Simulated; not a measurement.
MgS: alloy series

Consider MgS in the rock salt structure (space group Fm-3m, No. 225; a = 5.203 Å).

The other end (x = 1) is MgSe in the rock salt structure (space group Fm-3m, No. 225): 20.48 Å³/atom, gap 2.48 eV.

Se replaces a fraction x of S; each row is one arrangement (x, atoms in the cell, starting space group or random), fully relaxed.

All numbers come from r2SCAN/PAW, scalar-relativistic without spin-orbit coupling.

Candidates:
(a) x(Se) = 0.5, 8 atoms, Pmmn
(b) x(Se) = 0.75, 8 atoms, Cmmm
(c) x(Se) = 0.667, 6 atoms, Immm
(d) x(Se) = 0.333, 6 atoms, I4/mmm
(e) x(Se) = 0.75, 8 atoms, P4/mmm

Base values:

The shortest interatomic distance comes out as 2.602 Å.

**Question.** Order them by shortest interatomic distance, highest first.

**Answer.** (b) x(Se) = 0.75, 8 atoms, Cmmm (2.667 Å), (c) x(Se) = 0.667, 6 atoms, Immm (2.624 Å), (e) x(Se) = 0.75, 8 atoms, P4/mmm (2.608 Å), (a) x(Se) = 0.5, 8 atoms, Pmmn (2.600 Å), (d) x(Se) = 0.333, 6 atoms, I4/mmm (2.558 Å)

These are small ordered cells, not random alloys; other orderings at the same x differ. Whether these cells are dynamically stable was not tested.
